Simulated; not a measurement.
The parent structure is BAs in the zinc blende structure (space group F-43m, No. 216; a = 4.7679 Å). Axes: x, y, z lie along the cube axes.

Method: PBEsol, PAW, 420 eV (no spin-orbit coupling).

A first run, uniaxial strain ε_yy = +0.87 %, gives secant values C11 ≈ 270 GPa and C12 ≈ 69 GPa from its stress. A second run applies isotropic strain +1.45 %.

Question: What does linear elasticity predict for the bulk modulus −ΔP/(ΔV/V₀) in the second run, and what does the run give?

Answer: Linear elasticity: (C11 + 2 C12)/3 = 140 GPa. The run gives 130 GPa; any difference comes from nonlinear terms at these strains and numerical noise.

No phonon test of stability was made.
